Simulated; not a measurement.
A structure of (SrTe)6/(PbTe)6 rock salt (110) superlattice on SrTe off equilibrium:

```yaml
crystal:
  lattice:
    - [4.75176, 0.00000, 0.00000]
    - [0.00000, 6.72000, 0.00000]
    - [0.00000, 0.00000, 27.93355]
  atoms:
    - { symbol: Sr, position: [0.00000, 0.00000, 0.00000] }
    - { symbol: Te, position: [0.00000, 0.50000, 0.00000] }
    - { symbol: Sr, position: [0.50000, 0.50000, 0.08505] }
    - { symbol: Te, position: [0.50000, 0.00000, 0.08505] }
    - { symbol: Sr, position: [0.00000, 0.00000, 0.17011] }
    - { symbol: Te, position: [0.00000, 0.50000, 0.17011] }
    - { symbol: Sr, position: [0.50000, 0.50000, 0.25516] }
    - { symbol: Te, position: [0.50000, 0.00000, 0.25516] }
    - { symbol: Sr, position: [0.00000, 0.00000, 0.34022] }
    - { symbol: Te, position: [0.00000, 0.50000, 0.34022] }
    - { symbol: Sr, position: [0.50000, 0.50000, 0.42527] }
    - { symbol: Te, position: [0.50000, 0.00000, 0.42527] }
    - { symbol: Pb, position: [0.00000, 0.00000, 0.50861] }
    - { symbol: Te, position: [0.00000, 0.50000, 0.50861] }
    - { symbol: Pb, position: [0.50000, 0.50000, 0.59022] }
    - { symbol: Te, position: [0.50000, 0.00000, 0.59022] }
    - { symbol: Pb, position: [0.00000, 0.00000, 0.67183] }
    - { symbol: Te, position: [0.00000, 0.50000, 0.67183] }
    - { symbol: Pb, position: [0.50000, 0.50000, 0.75344] }
    - { symbol: Te, position: [0.50000, 0.00000, 0.75344] }
    - { symbol: Pb, position: [0.00000, 0.00000, 0.83505] }
    - { symbol: Te, position: [0.00000, 0.50000, 0.83505] }
    - { symbol: Pb, position: [0.50000, 0.50000, 0.91667] }
    - { symbol: Te, position: [0.50000, 0.00000, 0.91667] }
```

Calculation: PBE (plane waves to 420 eV, PAW). Scalar-relativistic, without spin–orbit coupling. Its k-point mesh 7×5×1, Fermi–Dirac width 0.01 eV.

Problem. What forces act on the atoms (eV/Å, in the order given), and what is the pressure?

Solution. 
| atom | Fx | Fy | Fz |
|---|---|---|---|
| Sr1 | 0.000 | 0.000 | 0.068 |
| Te2 | 0.000 | 0.000 | -0.023 |
| Sr3 | 0.000 | 0.000 | 0.025 |
| Te4 | 0.000 | 0.000 | 0.017 |
| Sr5 | 0.000 | 0.000 | -0.006 |
| Te6 | 0.000 | 0.000 | -0.007 |
| Sr7 | 0.000 | 0.000 | 0.006 |
| Te8 | 0.000 | 0.000 | 0.007 |
| Sr9 | 0.000 | 0.000 | -0.025 |
| Te10 | 0.000 | 0.000 | -0.017 |
| Sr11 | 0.000 | 0.000 | -0.068 |
| Te12 | 0.000 | 0.000 | 0.023 |
| Pb13 | 0.000 | 0.000 | -0.041 |
| Te14 | 0.000 | 0.000 | 0.043 |
| Pb15 | 0.000 | 0.000 | 0.026 |
| Te16 | 0.000 | 0.000 | -0.021 |
| Pb17 | 0.000 | 0.000 | 0.018 |
| Te18 | 0.000 | 0.000 | 0.008 |
| Pb19 | 0.000 | 0.000 | -0.018 |
| Te20 | 0.000 | 0.000 | -0.008 |
| Pb21 | 0.000 | 0.000 | -0.026 |
| Te22 | 0.000 | 0.000 | 0.021 |
| Pb23 | 0.000 | 0.000 | 0.041 |
| Te24 | 0.000 | 0.000 | -0.043 |

Pressure: -0.39 GPa.
